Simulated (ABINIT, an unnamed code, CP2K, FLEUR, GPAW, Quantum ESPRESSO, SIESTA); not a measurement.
## BPO₄ (I-4, 6 atoms in the cell) computed with different codes at matched settings

Self-consistent single point.

```
CELL_PARAMETERS angstrom
     -2.13000     2.13000     3.26259
      2.13000    -2.13000     3.26259
      2.13000     2.13000    -3.26259
ATOMIC_POSITIONS crystal
  B  0.25000 0.75000 0.50000
  P  0.00000 0.00000 0.00000
  O  0.26534 0.38482 0.39680
  O  0.61518 0.01198 0.88052
  O  0.98802 0.86854 0.60320
  O  0.13146 0.73466 0.11948
```

All programs got the same cell, k-point mesh and kind of occupations (some realise fixed ones as a very narrow smearing) (in the unnamed code's words: kpoints.mp_grid.grid = 6 6 6; scf.occupations.method = fixed); potentials, basis and cutoffs are each program's usual ones.

```
code                                                                                                                                      model  pressure (GPa)  largest force (eV/Å)  gap on the mesh (eV)  k-points           cutoff
----------------  -----------------------------------------------------------------------------------------------------------------------------  --------------  --------------------  --------------------  --------  ---------------
GPAW                                                                                      PBEsol, GPAW PAW datasets PBEsol (made by gpaw-setup)               –                 2.050                 8.049        36           950 eV
FLEUR                                                                           PBEsol, all-electron FLAPW (FLEUR), scalar-relativistic valence               –                 1.592                 8.010        36  Kmax 4.8 1/bohr
unnamed                                                                                                         PBEsol, PAW files made with PBE           18.26                 1.584                 7.998        36          default
SIESTA            GGA PBEsol, numerical atomic orbitals DZP, PseudoDojo PBEsol standard norm-conserving potentials (rewritten from UPF to PSML)           20.10                 1.999                 8.617       132      grid 400 Ry
ABINIT                                                           PBEsol, norm-conserving pseudopotentials (PseudoDojo nc-sr-04 PBEsol standard)           17.29                 1.373                 8.059        36            42 Ha
CP2K                                                                 PBEsol, GPW, DZVP-MOLOPT-SR-GTH basis, GTH-PBE potentials (GTH_POTENTIALS)           22.24                 1.928                 8.469       112      grid 450 Ry
Quantum ESPRESSO                                                          PBEsol, PseudoDojo standard norm-conserving (PBESOL) pseudopotentials           17.30                 1.373                 8.059        36            85 Ry
```

A dash marks a value that a program does not give, or that is left out as unsure.

Gaps are read on the mesh.

The spread over the programs that give each value: pressure within 4.95 GPa; largest force within 0.677 eV/Å; gap on the mesh within 0.619 eV.

The starting cell comes from a database of computed structures (which also holds hypothetical and non-ambient phases and stackings), without a prior relaxation at this level. Its lattice was rescaled by a random factor within 2.5 % of one. On the unnamed code's run: In the base run, with a pressure of about 19 GPa the cell is away from its equilibrium volume at this level. In the base run, forces exceed 1 eV/Å.

Task: Why do the programs differ, and what cannot be compared?

Result: Differences of this kind can come from the potentials, where these differ, and from what each basis and cutoff leave unconverged. The zero of total energies and Fermi levels follows the potentials and each program's conventions, so they are not compared here. SIESTA and CP2K use small atom-centred bases, whose incompleteness enters pressures, forces and empty levels differently from a plane-wave cutoff. FLEUR treats all electrons, but the usual bases taken here (sphere radii, linearisation, local orbitals, empty states) were not tested for convergence, so the values are no reference for the others. The unnamed code's pressure is given at a fixed set of plane waves, as the other plane-wave codes print theirs; with its correction for the finite basis it is 18.76 GPa (the shift of 0.50 GPa shows how far the cutoff is from converged). The pressure of GPAW is left out: its cutoff lies under the one at which its stress was checked. Its largest force (2.050 eV/Å) also stands well above those of the other plane-wave programs (1.373 to 1.584) and FLEUR (1.592). It sets the upper end of the spread in forces and should not be relied on without a test of its cutoff and datasets. The programs reduce the same mesh by symmetry to different extents, which changes the work and not the result. In the pressure, SIESTA (by 2.79) and CP2K (by 4.94) lie more than 1 GPa from the median of the plane-wave programs. In the gap, SIESTA (by 0.563) and CP2K (by 0.415) lie more than 0.12 eV from the median of the plane-wave programs.

The unnamed code is a quantum-chemistry and plane-wave program.

Keys are those of the unnamed code.
